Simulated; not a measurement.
# A computed series for YN: response to strain

The parent structure is YN in the rock salt structure (space group Fm-3m, No. 225).

```xyz
2
Lattice="0.0000 2.4478 2.4478 2.4478 0.0000 2.4478 2.4478 2.4478 0.0000" Properties=species:S:1:pos:R:3 pbc="T T T"
Y      0.0000     0.0000     0.0000
N      2.4478     2.4478     2.4478
```

Cartesian axes are those of the cell as printed.

Strains are applied to the cell and any free atomic positions relax; under biaxial strain the out-of-plane vector relaxes too.

Computed with Kohn–Sham DFT with the r2SCAN functional, run with PAW and 500 eV plane waves, spin-orbit coupling left out.

| biaxial strain, plane normal [001], relaxed out of plane (%) | band gap (eV) |
|---|---|
| 0 | 0.58 |
| 0.5 | 0.56 |
| 1 | 0.53 |
| 1.5 | ? |
| 2 | 0.49 |
| 2.5 | 0.47 |
| 3 | 0.45 |

Q: Fit E_g = E₀ + Dε (ε in %) to the rows shown and predict the withheld row.

A: Least squares on the printed values gives E₀ = 0.58 eV, D = -43.6 meV per % of strain (largest residual 0.01 eV); this predicts 0.51 eV, and the run gives 0.51 eV, in agreement.

No phonon test of stability was made.
